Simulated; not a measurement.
AlSiCN (P3m1, No. 156; start mp-1227998), treated with PBE0 form with 10 % exact exchange (plane waves, PAW).

Run with plane-wave cutoff 460 eV, 9×9×6 k mesh (along the axes of the cell as run), Fermi–Dirac smearing 0.01 eV, scalar-relativistic PAW data made under PBE.

The cell is the one relaxed with PBEsol. Conventional cell: a = 3.0941 Å, b = 3.0941 Å, c = 5.0268 Å, α = 90.00°, β = 90.00°, γ = 120.00°.

```yaml
crystal:
  lattice:
    - [3.09407, 0.00000, 0.00000]
    - [-1.54703, 2.67954, 0.00000]
    - [0.00000, 0.00000, 5.02683]
  atoms:
    - { symbol: Al, position: [0.33333, 0.66667, 0.50719] }
    - { symbol: Si, position: [0.66667, 0.33333, 0.99732] }
    - { symbol: C, position: [0.33333, 0.66667, 0.10847] }
    - { symbol: N, position: [0.66667, 0.33333, 0.63701] }
```

### Question
List the 10 lowest band energies at Γ above −25 eV (eV, relative to the valence band maximum), grouping those that round alike.

### Answer
At Γ: -16.90, -12.96, -7.91, -1.98 (×2), -0.39, 0.00 (×2), 4.94, 6.98.

Note: cell and atoms aren't relaxed at this level (pressure 1.3 GPa).

A start named mp-… is a Materials Project structure, which can be a computed phase never made.

The program is a code for electronic structure.
